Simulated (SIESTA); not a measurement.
Short convergence ladders for a (100) slab of MgF2 (cut from an orthorhombic parent of space group no. 58, not the ambient rutile phase; 6 atoms in the cell)

```yaml
crystal:
  lattice:
    - [4.75863, 0.00000, 0.00000]
    - [0.00000, 3.10779, 0.00000]
    - [0.00000, 0.00000, 18.33281]
  atoms:
    - { symbol: Mg, position: [0.50000, 0.50000, 0.43635] }
    - { symbol: Mg, position: [0.00000, 0.00000, 0.56364] }
    - { symbol: F, position: [0.17982, 0.50000, 0.50912] }
    - { symbol: F, position: [0.82018, 0.50000, 0.61817] }
    - { symbol: F, position: [0.32018, 0.00000, 0.38183] }
    - { symbol: F, position: [0.67982, 0.00000, 0.49088] }
```

Base method: SIESTA with GGA PBEsol, numerical atomic orbitals TZP, PseudoDojo PBEsol standard norm-conserving potentials (rewritten from UPF to PSML).

Base settings: XC.functional = GGA; XC.authors = PBEsol; potentials = PseudoDojo PBEsol standard; PAO.BasisSize = TZP; PAO.EnergyShift = 0.005 Ry; MeshCutoff = 400 Ry; kgrid.MonkhorstPack = 3 4 1; OccupationFunction = FD; ElectronicTemperature = 580.23 K; MaxSCFIterations = 150.

Core times come from one kind of shared machine, to one figure; runs under 30 s give none.

**The vacuum**

The mesh stays at the base's, so the ladder's end is converged at best in this setting alone.

Only quantities that move along the ladder and can be compared are tabulated; forces are left out, as grid noise moves with the cell; the gap is not tabulated here.

| vacuum between outermost atoms (Å) | free energy less the last step's (meV/atom) |
|---|---|
| 3.0 | -25.95 |
| 4.0 | -4.59 |
| 5.0 | -0.69 |
| 6.0 | -0.12 |
| 7.0 | -0.12 |
| 8.0 | -0.17 |
| 10.0 | 0.02 |
| 12.0 | -0.08 |
| 14.0 | 0.04 |
| 17.0 | -0.04 |
| 20.0 | -0.01 |
| 25.0 | -0.05 |
| 30.0 | 0.00 |

Smallest vacuum between outermost atoms (Å) that holds the free energy within 2 meV/atom of the last step, with all finer ones: 5.0; the step before is off by 4.6 meV/atom.

**The k-point mesh**

Only quantities that move along the ladder and can be compared are tabulated.

| kgrid.MonkhorstPack | free energy less the last step's (meV/atom) | largest difference of a force vector from the last step's (eV/Å) | gap on the mesh (eV) |
|---|---|---|---|
| 2 2 1 | 30.10 | 0.054 | 5.278 |
| 2 3 1 | 2.97 | 0.008 | 5.326 |
| 3 4 1 | 0.53 | 0.003 | 5.320 |
| 3 5 1 | 0.25 | 0.001 | 5.319 |
| 4 6 1 | 0.03 | 0.000 | 5.321 |
| 5 7 1 | 0.02 | 0.000 | 5.317 |
| 5 8 1 | 0.01 | 0.000 | 5.321 |
| 6 9 1 | 0.00 | 0.000 | 5.317 |
| 7 11 1 | 0.00 | 0.000 | 5.317 |
| 8 12 1 | 0.00 | 0.000 | 5.318 |
| 10 14 1 | 0.00 | 0.000 | 5.317 |
| 11 17 1 | 0.00 | 0.000 | 5.318 |
| 13 20 1 | 0.00 | 0.000 | 5.317 |

Coarsest kgrid.MonkhorstPack that holds the forces within 0.005 eV/Å of the last step, with all finer ones: 3 4 1; the step before is off by 0.008 eV/Å.

Coarsest kgrid.MonkhorstPack that holds the free energy within 5 meV/atom of the last step, with all finer ones: 2 3 1; the step before is off by 30 meV/atom.

**The cutoff of the real-space grid**

The mesh stays at the base's, so the ladder's end is converged at best in this setting alone.

Only quantities that move along the ladder and can be compared are tabulated; the gap is not tabulated here.

```csv
MeshCutoff,free energy less the last step's (meV/atom),largest difference of a force vector from the last step's (eV/Å),core time / last (rough)
200 Ry (211 Ry used),-5.92,0.087,–
240 Ry (258 Ry used),-4.11,0.013,–
280 Ry (281 Ry used),-3.59,0.056,–
340 Ry (356 Ry used),-1.83,0.038,–
400 Ry (439 Ry used),-0.95,0.018,0.4
480 Ry (500 Ry used),-0.58,0.011,0.5
600 Ry (633 Ry used),-0.23,0.004,0.6
800 Ry (834 Ry used),0.00,0.000,1
```

Coarsest MeshCutoff that holds the free energy within 5 meV/atom of the last step, with all finer ones: 240 Ry (258 Ry used); the step before is off by 5.9 meV/atom.

Two neighbours can agree and both be off: 240 Ry and 280 Ry differ by 0.52 meV/atom in the free energy, yet lie 4.11 and 3.59 meV/atom from the last step.

On the base run: the starting cell comes from a database of computed structures (which also holds hypothetical and non-ambient phases and stackings), without a prior relaxation at this level. The slab is cut from that crystal, and its faces are unrelaxed. Its lattice was rescaled by up to half a per cent. Spin polarisation is off, which suits this closed-shell, stoichiometric slab; a gap of a slab can lie between surface states. Values carry the incompleteness of an atom-centred basis. In the base run, forces exceed 1 eV/Å.
